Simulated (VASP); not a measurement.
## PtSe2: energy against strain

PtSe2 (1T layered, P-3m1, 24.732 Å³/atom and stress up to 0.13 GPa in the relaxed cell, c along z) under a strain ε along c (axis z), the other axes held. PBE in VASP (plane waves, PAW), 480 eV, 10×10×6 Γ-centred mesh, Gaussian smearing 0.05 eV; ions are relaxed, or left where forces stay under 0.02 eV/Å, within the symmetry of each cell. Against the start cell, which lies near the measured one, the relaxed cell differs by 21.2 % in volume and 19.3 % in c; the values below rest on it. The relaxation stopped short of the very shallow minimum along c: a stress of 0.11 GPa remains along that axis, and the energy keeps falling on stretching, out to 3 %.

Here s stands for strain and y for E less E0.

| strain (%) | E less E0 (meV/atom) |
|---|---|
| -1.50 | 0.47 |
| -1.00 | 0.30 |
| -0.50 | 0.14 |
| 0.00 | 0.00 |
| 0.50 | -0.13 |
| 1.00 | -0.24 |
| 1.50 | -0.34 |
| 3.00 | ? |

The 7 complete rows are fitted with a parabola, y against s. Least squares gives y = -0.001 - 0.2700·s + 0.0295·s². Residuals (row less fit): 0.000, 0.002, -0.001, 0.001, -0.001, 0.002, 0.000; standard error 0.002 (degrees of freedom: 4). Twice the quadratic coefficient over the volume, 2 × 0.0295 meV × 10⁴ × 0.1602 / 24.732 Å³, gives C33 = 3.82 ± 0.09 GPa (± standard error of the fit, which holds the terms cut off). This is the stiffness at this cell, not at the energy minimum; the curve softens as c grows.

Question: What does the fit predict for y at s = 3.00, and how far is the calculated value from it?

Answer: y = -0.001 - 0.2700 × 3.0 + 0.0295 × 3.0² = -0.546 meV/atom. The calculation gives -0.58 meV/atom, 0.034 meV/atom below the prediction (3.2 % of the range of y in the table). The row lies outside the fitted rows, so this is an extrapolation. The scatter of the fitted rows lies at the last printed digit.

A polynomial of degree 3 through the 12 other runs of the series gives -0.57 there. Spin-orbit coupling is left out, which can shift these values for the heavy elements here. For PtSe2: without a dispersion term in the relaxation, distances and binding between the weakly bound layers, chains or molecules are unreliable, and so is what depends on them. Rows are the converged runs of the series near zero and its far end, less any whose ions stayed unrelaxed beside relaxed ones; series whose fitted rows scatter by over a few per cent of the range, as at a crossing or softening among them, aren't shown in this form. Most that stay on the fit to the last digits aren't either.
